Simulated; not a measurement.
A set of related cells and their work function (top / bottom face where they differ).

Cell A: a slab of TiAl (P4/mmm) cut along (101), 28 atoms, rectangular cell of 4.96 × 5.65 Å (28.0 Å²), symmetry P2/m within 0.02 Å, 14.1 Å thick under 16 Å of vacuum, in-plane vectors held at the crystal's; planes from bottom to top: Ti2Al2 × 7; all atoms within 0.5 Å of the crystal's sites, so no reconstruction; spin state with PBE: run without spin, k-point mesh 9×8×1.
```
CELL_PARAMETERS angstrom
      4.95775     0.00000     0.00000
      0.00000     5.64813     0.00000
      0.00000     0.00000    29.92499
ATOMIC_POSITIONS crystal
  Ti 0.48680 0.25000 0.27021
  Al 0.99008 0.00000 0.26523
  Ti 0.80353 0.25000 0.34526
  Al 0.30346 0.00000 0.34470
  Ti 0.12466 0.25000 0.42231
  Al 0.62500 0.00000 0.42255
  Ti 0.44576 0.25000 0.50000
  Al 0.94576 0.00000 0.50000
  Ti 0.76687 0.25000 0.57769
  Al 0.26653 0.00000 0.57745
  Ti 0.08799 0.25000 0.65474
  Al 0.58806 0.00000 0.65530
  Ti 0.40472 0.25000 0.72979
  Al 0.90144 0.00000 0.73477
  Ti 0.48680 0.75000 0.27021
  Al 0.99008 0.50000 0.26523
  Ti 0.80353 0.75000 0.34526
  Al 0.30346 0.50000 0.34470
  Ti 0.12466 0.75000 0.42231
  Al 0.62500 0.50000 0.42255
  Ti 0.44576 0.75000 0.50000
  Al 0.94576 0.50000 0.50000
  Ti 0.76687 0.75000 0.57769
  Al 0.26653 0.50000 0.57745
  Ti 0.08799 0.75000 0.65474
  Al 0.58806 0.50000 0.65530
  Ti 0.40472 0.75000 0.72979
  Al 0.90144 0.50000 0.73477
```

Cell B: a slab of TiAl (P4/mmm) cut along (101), 29 atoms, rectangular cell of 4.96 × 5.65 Å (28.0 Å²), symmetry Pm within 0.02 Å, 15.0 Å thick under 16 Å of vacuum, in-plane vectors held at the crystal's; planes from bottom to top: Ti2Al2 × 7 | O; added, foreign or displaced atoms, above the top plane: O bound to 1 Al at 1.90 Å and 2 Ti at 1.93 Å; spin state with PBE: run without spin, k-point mesh 9×8×1.
```xyz
29
Lattice="4.9578 0.0000 0.0000 0.0000 5.6481 0.0000 0.0000 0.0000 31.0793" Properties=species:S:1:pos:R:3 pbc="T T T"
Ti     2.3833     1.4120     8.0824
Al    -0.0802     0.0000     7.9333
Ti     3.9597     1.4122    10.3320
Al     1.4802     0.0000    10.3142
Ti     0.6043     1.4119    12.6363
Al     3.0828     0.0000    12.6468
Ti     2.1937     1.4121    14.9679
Al     4.6759     0.0000    14.9606
Ti     3.7992     1.4104    17.2825
Al     1.3224     0.0000    17.2860
Ti     0.4506     1.4183    19.5890
Al     2.9375     0.0000    19.6261
Ti     2.0710     1.3707    21.9328
Al     4.5537     0.0000    21.9695
Ti     2.3833     4.2361     8.0824
Al    -0.0800     2.8241     7.9337
Ti     3.9597     4.2360    10.3320
Al     1.4805     2.8241    10.3145
Ti     0.6043     4.2362    12.6363
Al     3.0825     2.8241    12.6465
Ti     2.1937     4.2360    14.9679
Al     4.6763     2.8241    14.9625
Ti     3.7992     4.2377    17.2825
Al     1.3211     2.8241    17.2793
Ti     0.4506     4.2298    19.5890
Al     2.9344     2.8241    19.6161
Ti     2.0710     4.2774    21.9328
Al     4.4869     2.8241    21.9177
O      1.2089     0.0000    22.9764
```

Cell C: a slab of TiAl (P4/mmm) cut along (101), 29 atoms, rectangular cell of 4.96 × 5.65 Å (28.0 Å²), symmetry Pm within 0.02 Å, 15.1 Å thick under 16 Å of vacuum, in-plane vectors held at the crystal's; planes from bottom to top: Ti2Al2 × 7 | O; added, foreign or displaced atoms, above the top plane: O bound to 1 Ti at 1.89 Å and 2 Al at 1.92 Å; spin state with PBE: run without spin, k-point mesh 9×8×1.
```
CELL_PARAMETERS angstrom
      4.95775     0.00000     0.00000
      0.00000     5.64813     0.00000
      0.00000     0.00000    31.07930
ATOMIC_POSITIONS crystal
  Ti 0.48642 0.25000 0.26005
  Al 0.99000 0.99992 0.25517
  Ti 0.80550 0.25000 0.33218
  Al 0.30464 0.00014 0.33177
  Ti 0.12614 0.25000 0.40681
  Al 0.62780 0.99950 0.40679
  Ti 0.45153 0.25000 0.48081
  Al 0.94881 0.00029 0.48133
  Ti 0.76224 0.25000 0.55674
  Al 0.27032 0.99801 0.55587
  Ti 0.09812 0.25000 0.62800
  Al 0.59193 0.00292 0.63086
  Ti 0.36857 0.25000 0.70570
  Al 0.88889 0.99723 0.70946
  Ti 0.48732 0.75000 0.25987
  Al 0.99000 0.50008 0.25517
  Ti 0.80397 0.75000 0.33249
  Al 0.30464 0.49986 0.33177
  Ti 0.12928 0.75000 0.40628
  Al 0.62780 0.50050 0.40679
  Ti 0.44577 0.75000 0.48195
  Al 0.94881 0.49971 0.48133
  Ti 0.77745 0.75000 0.55557
  Al 0.27032 0.50199 0.55587
  Ti 0.08293 0.75000 0.63260
  Al 0.59193 0.49708 0.63086
  Ti 0.42248 0.75000 0.70031
  Al 0.88889 0.50277 0.70946
  O  0.05813 0.25000 0.74078
```

Plane-wave PAW calculations with the program, its default PAW set, cutoff 420 eV, 500 eV for r2SCAN. The structures are at rest with PBE, within the held lattices; other levels are single points on them. Neutral cells; Fermi-Dirac smearing of at most 0.10 eV in the solids, energies taken to zero width. The lattices are those relaxed with PBE, so at other levels the solids can be strained, which adds to the spread. Larger cells are relaxed from a start prepared with the learned potential CHGNet till forces fall under 0.03 eV/Å, which some starts already meet. The structures are the rest points that the relaxations reached, not proven lowest. Values are for these cell sizes. A dispersion term ran beside these levels; it doesn't touch the electrons. Vacuum level less Fermi level; the slabs are metallic.

Q: Give the work function (top / bottom face where they differ) (eV) at the level PBE, cell by cell.

A: 
```
system          PBE
------  -----------
A              4.30
B       4.56 / 4.30
C       4.37 / 4.30
```

With PBE the top face's value is lowest for A and highest for B.

Q: Does the picture change with the functional?

A: 
```json
[
 {"cell": "A", "r2SCAN": "4.37"},
 {"cell": "B", "r2SCAN": "4.63 / 4.37"},
 {"cell": "C", "r2SCAN": "4.39 / 4.37"}
]
```

With r2SCAN the top face's value is lowest for A and highest for B.
